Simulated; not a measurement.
TiC: response to strain

Base system: TiC in the rock salt structure (space group Fm-3m, No. 225; a = 4.3331 Å; relaxed with 0.1 eV smearing). Axes: x, y, z lie along the cube axes.

Strains are applied to the cell and any free atomic positions relax; under biaxial strain the out-of-plane vector relaxes too.

Computed with DFT with PBE, PAW potentials and a 420 eV plane-wave cutoff, no spin-orbit coupling.

Notes on the quantities. energy relative to the base: free energy F.

| biaxial strain, plane normal [111], relaxed out of plane (%) | energy relative to the base (meV/atom) |
|---|---|
| 0 | 0.0 |
| 0.42 | 0.6 |
| 0.83 | ? |
| 1.25 | 5.2 |
| 1.67 | 9.1 |
| 2.08 | 14.0 |
| 2.5 | 20.1 |

**Question.** Fit ΔE = Aε² + Bε³ (ε in %) to the rows shown and predict the withheld row.

**Answer.** Least squares on the printed values gives A = 3.38 and B = -0.068 meV/atom (largest residual 0.0 meV/atom); this predicts 2.3 meV/atom, and the run gives 2.3 meV/atom, in agreement.

Whether these cells are dynamically stable was not tested. The final runs are not spin-polarised.
